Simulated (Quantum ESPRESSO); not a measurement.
Checking a run of Quantum ESPRESSO on ScGaPd (Pnma, 12 atoms in the cell). The aim is a self-consistent single point with DFT, LDA (PZ), plane waves, GBRV 1.5 ultrasoft (LDA) pseudopotentials.

Input:

```fortran
&CONTROL
  calculation = 'scf',
  prefix = 'run',
  outdir = './out',
  pseudo_dir = './',
  tprnfor = .true.,
  tstress = .true.,
/
&SYSTEM
  ibrav = 0,
  nat = 11,
  ntyp = 3,
  ecutwfc = 50,
  ecutrho = 400,
  occupations = 'smearing',
  smearing = 'gauss',
  degauss = 0.0073499,
/
&ELECTRONS
  conv_thr = 1.0d-10,
/
ATOMIC_SPECIES
Sc    44.9559  sc_lda_v1.uspp.F.UPF
Ga    69.7230  ga_lda_v1.4.uspp.F.UPF
Pd   106.4200  pd_lda_v1.4.uspp.F.UPF
ATOMIC_POSITIONS {crystal}
Sc    0.0095400000    0.2500000000    0.7016600000
Sc    0.9904600000    0.7500000000    0.2983400000
Sc    0.4904600000    0.7500000000    0.2016600000
Sc    0.5095400000    0.2500000000    0.7983400000
Ga    0.2807500000    0.2500000000    0.3932800000
Ga    0.7192500000    0.7500000000    0.6067200000
Ga    0.2192500000    0.7500000000    0.8932800000
Ga    0.7807500000    0.2500000000    0.1067200000
Pd    0.1750000000    0.2500000000    0.0673500000
Pd    0.8250000000    0.7500000000    0.9326500000
Pd    0.3250000000    0.7500000000    0.5673500000
Pd    0.6750000000    0.2500000000    0.4326500000
K_POINTS {automatic}
3 6 3  0 0 0
CELL_PARAMETERS {bohr}
  12.0676115079     0.0000000000     0.0000000000
   0.0000000000     7.8763047881     0.0000000000
   0.0000000000     0.0000000000    13.9509938219
```

Output, abridged:

```
     Message from routine setup:
     using ibrav=0 with symmetry is DISCOURAGED, use correct ibrav instead
     G-vector sticks info
     --------------------
     sticks:   dense  smooth     PW     G-vecs:    dense   smooth      PW
   [... lines left out ...]
         6        Ga     tau(   6) = (   0.7192500   0.4895110   0.7014103  )
         7        Ga     tau(   7) = (   0.2192500   0.4895110   1.0326935  )
         8        Ga     tau(   8) = (   0.7807500   0.1631703   0.1233757  )
         9        Pd     tau(   9) = (   0.1750000   0.1631703   0.0778613  )
        10        Pd     tau(  10) = (   0.8250000   0.4895110   1.0782079  )
        11        Pd     tau(  11) = (   0.3250000   0.4895110   0.6558959  )

     number of k points=    20  Gaussian smearing, width (Ry)=  0.0073
                       cart. coord. in units 2pi/alat
        k(    1) = (   0.0000000   0.0000000   0.0000000), wk =   0.0370370
        k(    2) = (   0.0000000   0.0000000   0.2883334), wk =   0.0740741
        k(    3) = (   0.0000000   0.2553569   0.0000000), wk =   0.0740741
   [... 17 lines left out ...]

     Dense  grid:   179075 G-vectors     FFT dimensions: (  80,  54,  90)

     Smooth grid:    63355 G-vectors     FFT dimensions: (  60,  36,  64)

     Initial potential from superposition of free atoms

     starting charge     162.4918, renormalised to     168.0000

     negative rho (up, down):  2.221E-01 0.000E+00
     Self-consistent Calculation

     iteration #  1     ecut=    50.00 Ry     beta= 0.70

     negative rho (up, down):  2.142E-01 0.000E+00

     total energy              =   -2611.38626760 Ry
     estimated scf accuracy    <      33.56349282 Ry

     iteration #  2     ecut=    50.00 Ry     beta= 0.70

     negative rho (up, down):  2.272E-01 0.000E+00

     total energy              =   -2626.78027751 Ry
     estimated scf accuracy    <      81.62262033 Ry

     iteration #  3     ecut=    50.00 Ry     beta= 0.70

     negative rho (up, down):  2.285E-01 0.000E+00

     total energy              =   -2633.24329141 Ry
     estimated scf accuracy    <      12.59335349 Ry

   [... 21 blocks of this kind left out ...]

     iteration # 25     ecut=    50.00 Ry     beta= 0.70

     negative rho (up, down):  2.279E-01 0.000E+00

     total energy              =   -2634.10620220 Ry
     estimated scf accuracy    <          2.4E-10 Ry

     iteration # 26     ecut=    50.00 Ry     beta= 0.70

     negative rho (up, down):  2.279E-01 0.000E+00
     End of self-consistent calculation

   [... 10 lines left out ...]

   [... 10 lines left out ...]

     the Fermi energy is    13.1330 ev

!    total energy              =   -2634.10620220 Ry
     estimated scf accuracy    <          3.5E-11 Ry
     smearing contrib. (-TS)   =      -0.00345811 Ry
     internal energy E=F+TS    =   -2634.10274408 Ry

     convergence has been achieved in  26 iterations

     negative rho (up, down):  2.279E-01 0.000E+00

     Forces acting on atoms (cartesian axes, Ry/au):

     atom    1 type  1   force =     0.00312868    0.00000000   -0.00750944
     atom    2 type  1   force =     0.02013629    0.00000000    0.00346143
     atom    3 type  1   force =     0.00017882    0.00000000    0.00297949
   [... lines left out ...]
     Total force =     0.044842     Total SCF correction =     0.000043
   [... lines left out ...]

     negative rho (up, down):  2.279E-01 0.000E+00
          total   stress  (Ry/bohr**3)                   (kbar)     P=      -11.44
  -0.00006187   0.00000000  -0.00008396           -9.10        0.00      -12.35
   0.00000000  -0.00000041   0.00000000            0.00       -0.06        0.00
  -0.00008396   0.00000000  -0.00017113          -12.35        0.00      -25.17

   JOB DONE.
```

**Question.** Is anything amiss in this input, and did it matter?

**Answer.** The run is not sound. The fault is an atom count that does not match the list of atoms. The program trusts the stated count: too many runs off the end of the list, too few drops the atoms left over, here the last Pd, with only a warning in the log. To fix it, make the count match the list. The run converged in 26 iterations without an error; against the sound input the pressure goes from 0.63 to -1.14 GPa and the largest force goes from 0.113 to 0.750 eV/Å. The full log also holds: “Warning: card PD    0.6750000000    0.2500000000    0.4326500000 ignored” and “c_bands:  1 eigenvalues not converged”.

The sound input it was made from differs as follows (other fixes are possible):
```diff
-  nat = 11,
+  nat = 12,
```

With that input, the run converged in 13 iterations: free energy E − TS -38546.5030 eV; Fermi level (on the code's own zero) 14.84 eV; pressure 0.63 GPa; largest force (vector length) 0.113 eV/Å (DFT, LDA (PZ), plane waves, GBRV 1.5 ultrasoft (LDA) pseudopotentials).

On the sound input: the starting cell comes from a database of computed structures (which also holds hypothetical and non-ambient phases and stackings), without a prior relaxation at this level. Its lattice was rescaled by a random factor within 2.5 % of one. Spin polarisation is off.
